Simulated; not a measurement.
The parent structure is LiCl in the rock salt structure (space group Fm-3m, No. 225; a = 5.1504 Å). Axes: x, y, z lie along the cube axes.

(Cell as relaxed with PBE.)

Levels (PAW): PBE (420 eV, no spin-orbit coupling); r2SCAN (500 eV, scalar-relativistic without spin-orbit coupling).

Each level relaxes its own structure.

| base | PBE | r2SCAN |
|---|---|---|
| volume per atom | 17.08 Å³ | 16.70 Å³ |
| lattice parameter a | 5.150 Å | 5.112 Å |
| band gap | 6.26 eV | 7.29 eV |

The change: the cell is compressed by 0.80 % along x with no lateral relaxation; the atoms relax in the strained cell.

```json
[
 {"quantity": "stress (xx, yy, zz, yz, xz, xy; compression positive)", "PBE": "(0.44, 0.18, 0.18, 0.00, 0.00, 0.00) GPa", "r2SCAN": "…"},
 {"quantity": "band gap", "PBE": "6.30 eV", "r2SCAN": "…"},
 {"quantity": "gap character", "PBE": "direct at Γ", "r2SCAN": "…"}
]
```

### Question
Given the PBE results, estimate those of r2SCAN.

### Answer

- stress (xx, yy, zz, yz, xz, xy; compression positive), r2SCAN: (0.51, 0.18, 0.18, 0.00, 0.00, 0.00) GPa
- band gap, r2SCAN: 7.33 eV
- gap character, r2SCAN: direct at Γ

PBE's band gap lies 1.038 eV below r2SCAN's; the two agree on the gap character. Neither level is exact; r2SCAN is the comparison here, not a measurement.

No phonon test of stability was made. Labels are those of the standard path for the cell's own space group.
